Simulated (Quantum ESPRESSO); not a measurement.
## Several settings converged on Sb2Os (Pm, 6 atoms in the cell)

```yaml
crystal:
  lattice:
    - [5.94749, 0.00000, 0.00000]
    - [0.00000, 3.23339, 0.00000]
    - [0.00000, 0.00000, 6.70333]
  atoms:
    - { symbol: Sb, position: [0.32655, 0.50000, 0.14150] }
    - { symbol: Sb, position: [0.68186, 0.50000, 0.85850] }
    - { symbol: Sb, position: [0.81814, 0.00000, 0.35850] }
    - { symbol: Sb, position: [0.18186, 0.00000, 0.64150] }
    - { symbol: Os, position: [0.50000, 0.50000, 0.50000] }
    - { symbol: Os, position: [0.00000, 0.00000, 0.00000] }
```

Base method: LDA (PZ), GBRV 1.5 ultrasoft (LDA) pseudopotentials (plane waves; Quantum ESPRESSO).

Base settings: ecutwfc = 40 Ry; ecutrho = 320 Ry; occupations = smearing; smearing = fd; degauss = 0.0036749 Ry; potentials = {Sb: sb_lda_v1.4.uspp.F.UPF, Os: os_lda_v1.2.uspp.F.UPF}; K_POINTS = automatic 2 3 2 0 0 0; conv_thr = 1e-10 Ry; mixing_beta = 0.7.

The count of work is k-points × plane waves × bands × iterations; it is no time. 

**The k-point mesh**

The second cell is the first with its lattice scaled by 0.98.

Only quantities that move along the ladder and can be compared are tabulated.

| K_POINTS | free energy less the last step's (meV/atom) | energy of the compressed cell less the first (meV/atom) | pressure (GPa) | largest difference of a force vector from the last step's (eV/Å) | count of work / last |
|---|---|---|---|---|---|
| automatic 1 2 1 0 0 0 | -195.00 | 14.88 | -2.97 | 0.147 | 0.019 |
| automatic 2 3 2 0 0 0 | -16.74 | 8.25 | -3.63 | 0.121 | 0.084 |
| automatic 2 4 2 0 0 0 | 24.20 | 8.56 | -3.60 | 0.066 | 0.13 |
| automatic 3 5 3 0 0 0 | 4.01 | 8.18 | -3.63 | 0.020 | 0.16 |
| automatic 4 7 3 0 0 0 | 0.68 | 8.30 | -3.61 | 0.006 | 0.29 |
| automatic 4 7 4 0 0 0 | 0.24 | 8.17 | -3.63 | 0.002 | 0.42 |
| automatic 5 9 5 0 0 0 | -0.06 | 8.14 | -3.63 | 0.000 | 0.68 |
| automatic 6 11 5 0 0 0 | 0.00 | 8.15 | -3.63 | 0.000 | 1.0 |

Coarsest K_POINTS that holds the energy of the compressed cell less the first within 1 meV/atom of the last step, with all finer ones: automatic 2 3 2 0 0 0, at 0.084 of the last step's count of work; the step before is off by 6.7 meV/atom.

Coarsest K_POINTS that holds the free energy within 1 meV/atom of the last step, with all finer ones: automatic 4 7 3 0 0 0, at 0.29 of the last step's count of work; the step before is off by 4.0 meV/atom.

Coarsest K_POINTS that holds the forces within 0.01 eV/Å of the last step, with all finer ones: automatic 4 7 3 0 0 0, at 0.29 of the last step's count of work; the step before is off by 0.020 eV/Å.

The energy difference between the two cells stays within 1 meV/atom of the last step's from automatic 2 3 2 0 0 0 on, the total only from automatic 4 7 3 0 0 0 on: much of the error is common to both cells and cancels.

**The width of Fermi-Dirac smearing**

The mesh stays at the base's, so the ladder's end is converged at best in this setting alone.

Only quantities that move along the ladder and can be compared are tabulated; the gap is left out on so coarse a mesh.

| degauss | free energy less the last step's (meV/atom) | pressure (GPa) | largest difference of a force vector from the last step's (eV/Å) |
|---|---|---|---|
| 0.073499 Ry | -837.21 | 7.32 | 0.182 |
| 0.036749 Ry | -161.80 | -0.73 | 0.172 |
| 0.0147 Ry | -12.40 | -3.19 | 0.085 |
| 0.0073499 Ry | -0.66 | -3.58 | 0.013 |
| 0.00147 Ry | 0.00 | -3.63 | 0.000 |

Widest degauss that holds the free energy within 2 meV/atom of the last step, with all finer ones: 0.0073499 Ry; the step before is off by 12 meV/atom.

Widest degauss that holds the forces within 0.02 eV/Å: not settled: the last two steps still differ by 0.013 eV/Å, over half the tolerance, so the ladder does not show it.

Widest degauss that holds the pressure within 0.5 GPa of the last step, with all finer ones: 0.0147 Ry; the step before is off by 2.9 GPa.

On the base run: the starting cell comes from a database of computed structures (which also holds hypothetical and non-ambient phases and stackings), without a prior relaxation at this level. Its lattice was rescaled by up to half a per cent. One atom was moved a little off its site on purpose. In the base run, with a pressure of about -4 GPa the cell is away from its equilibrium volume at this level.
